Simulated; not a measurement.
## LiAlO2 (R-3m, No. 166; structure not from a measured cell): band gap by level of theory

No measured value is used here.

```
level (code)        value (eV)  cell (Å³/atom)
------------------  ----------  --------------
LDA              6.85            7.73
PBE              6.17            8.27
PBE-D4            [?]            8.05
r²SCAN-D4        7.58            7.92
HSE06            8.46            7.99
```

Task: Fill in the missing entries.

Result: 
- PBE-D4, value (eV): 6.43

Computed values are for a static lattice.  LDA, PBE, PBE-D4, r²SCAN-D4, HSE06: the gap is read on the k mesh or supercell of the run alone and can be too large. LDA, PBE, PBE-D4, r²SCAN-D4: the relaxation could not lower the start's symmetry, so the cell can be a saddle point above a distorted one. Values are at the level's own relaxed cell; HSE06 at the r²SCAN cell. K meshes differ between the levels. The program's density-functional and Hartree–Fock values are scalar-relativistic unless marked +SOC, with PAW data made under PBE.
